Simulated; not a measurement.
Starting structure for C on the 1x1 (111) surface of fcc Ir, one in a 1x1 cell, started at the site 'bridge Ir-Ir (span 2.7 Å)'.

```yaml
crystal:
  lattice:
    - [2.73720, 0.00000, 0.00000]
    - [-1.36860, 2.37048, 0.00000]
    - [0.00000, 0.00000, 26.00000]
  atoms:
    - { symbol: Ir, position: [0.33333, 0.66667, 0.37320] }
    - { symbol: Ir, position: [0.66667, 0.33333, 0.45755] }
    - { symbol: Ir, position: [0.00000, 0.00000, 0.54245] }
    - { symbol: Ir, position: [0.33333, 0.66667, 0.62680] }
    - { symbol: C, position: [0.33333, 0.16667, 0.69450] }
```

Calculation: PBE (plane waves to 420 eV, PAW).

Set-up: 5 atoms, 6.6 Å thick at the start under the adsorbate (thin: gaps and levels are the slab's own); mesh 12x12x1; 0.1 eV smearing; dipole correction on; 2 atoms held, the rest relaxed; start symmetry kept, larger cells not searched; no spin, no spin-orbit, no U, no dispersion correction. Held atoms (counted from 1): 1, 2.

Q: Which atoms move most when this structure relaxes, how far, and what energy is gained?

A: the energy falls by 1.23 eV. At the end it is bonded to 3 Ir. In PBE it is, or lies within 0.03 eV of, the lowest of the starts that converged. Moves over a fifth of the largest (Å, atoms counted from 1):

```json
[
 {"atom": "C5", "Δx": "-0.68", "Δy": "-0.39", "Δz": "-0.38"},
 {"atom": "Ir4", "Δx": "0.01", "Δy": "0.00", "Δz": "0.18"}
]
```

Path of the relaxation:

```tsv
step	E − E_final (eV)	largest force component (eV/Å)
1	1.235	3.514
2	0.678	1.397
3	0.534	0.757
4	0.261	0.861
5	0.042	0.257
6	0.010	0.149
7	0.000	0.029
8	0.000	0.029
```
